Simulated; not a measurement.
A 96-atom cell of Al on the Si site + N on the C site in 4H silicon carbide, charge 0, off equilibrium (a step of a relaxation). All values below come from PBE, PAW (plane waves to 420 eV). 2×2×2 shifted k-points, no spin polarisation. The relaxation began from host sites, with small random moves.

```
96
Lattice="9.282 0.000 0.000 0.000 10.718 0.000 0.000 0.000 10.129" Properties=species:S:1:pos:R:3 pbc="T T T"
Al     0.020    -0.018     5.047
Si     0.002     0.009    10.138
Si    -0.001     1.779     2.520
Si    -0.017     3.595     7.617
Si     1.527     0.889     7.586
Si     1.597     2.698     5.071
Si     1.549     2.677    10.141
Si     1.549     4.479     2.533
C      0.009     0.005     1.925
C      0.020     0.022     7.007
N     -0.011     1.854     4.402
C     -0.001     3.579     9.518
C      1.546     0.902     9.521
C      1.543     2.674     1.909
C      1.554     2.656     6.957
C      1.565     4.464     4.438
Si    -0.008     5.380     5.079
Si     0.000     5.365    10.136
Si     0.001     7.148     2.533
Si     0.010     8.945     7.580
Si     1.552     6.258     7.599
Si     1.542     8.039     5.051
Si     1.548     8.043    10.122
Si     1.536     9.826     2.526
C      0.005     5.359     1.905
C      0.006     5.356     6.973
C      0.011     7.165     4.440
C      0.003     8.943     9.519
C      1.550     6.256     9.505
C      1.548     8.039     1.893
C      1.539     8.038     6.961
C      1.563     9.840     4.413
Si     3.106    -0.001     5.075
Si     3.100    -0.003    10.116
Si     3.107     1.779     2.510
Si     3.094     3.564     7.597
Si     4.636     0.888     7.583
Si     4.635     2.662     5.050
Si     4.641     2.672    10.120
Si     4.640     4.468     2.526
C      3.113    -0.016     1.876
C      3.108     0.004     6.938
C      3.098     1.772     4.451
C      3.084     3.569     9.499
C      4.643     0.886     9.487
C      4.648     2.695     1.882
C      4.644     2.672     6.955
C      4.650     4.450     4.435
Si     3.095     5.343     5.059
Si     3.097     5.361    10.125
Si     3.093     7.148     2.535
Si     3.097     8.926     7.585
Si     4.644     6.245     7.588
Si     4.645     8.031     5.055
Si     4.639     8.034    10.115
Si     4.650     9.820     2.529
C      3.098     5.360     1.889
C      3.093     5.351     6.957
C      3.093     7.131     4.432
C      3.097     8.930     9.481
C      4.642     6.249     9.495
C      4.646     8.036     1.887
C      4.646     8.026     6.953
C      4.636     9.812     4.433
Si     6.194     0.008     5.046
Si     6.182    -0.005    10.120
Si     6.213     1.796     2.514
Si     6.177     3.567     7.588
Si     7.739     0.880     7.598
Si     7.753     2.686     5.093
Si     7.734     2.680    10.132
Si     7.729     4.478     2.530
C      6.181     0.000     1.875
C      6.217     0.014     6.954
C      6.184     1.753     4.434
C      6.191     3.573     9.495
C      7.738     0.895     9.521
C      7.707     2.663     1.926
C      7.763     2.668     6.946
C      7.737     4.489     4.454
Si     6.198     5.348     5.059
Si     6.188     5.362    10.118
Si     6.188     7.148     2.525
Si     6.198     8.924     7.590
Si     7.737     6.262     7.595
Si     7.721     8.048     5.029
Si     7.732     8.043    10.121
Si     7.730     9.811     2.553
C      6.194     5.367     1.894
C      6.193     5.356     6.959
C      6.191     7.136     4.439
C      6.193     8.925     9.488
C      7.739     6.254     9.497
C      7.734     8.031     1.893
C      7.750     8.044     6.960
C      7.698     9.804     4.397
```

Question: Which atoms (counted from 1) feel the largest forces, and how much energy is released by the end of this relaxation?

Answer: 
```json
[
 {"atom": "C32", "Fx": "1.65", "Fy": "-0.99", "Fz": "-0.39", "size (eV/Å)": "1.96"},
 {"atom": "Si67", "Fx": "-1.14", "Fy": "-0.80", "Fz": "0.38", "size (eV/Å)": "1.44"},
 {"atom": "C78", "Fx": "1.20", "Fy": "0.69", "Fz": "-0.35", "size (eV/Å)": "1.42"},
 {"atom": "C75", "Fx": "0.66", "Fy": "1.03", "Fz": "-0.21", "size (eV/Å)": "1.24"},
 {"atom": "Si33", "Fx": "-0.47", "Fy": "-0.78", "Fz": "-0.69", "size (eV/Å)": "1.14"},
 {"atom": "Si65", "Fx": "0.08", "Fy": "-1.13", "Fz": "0.13", "size (eV/Å)": "1.14"}
]
```
Relaxation lowers the energy by 0.46 eV.
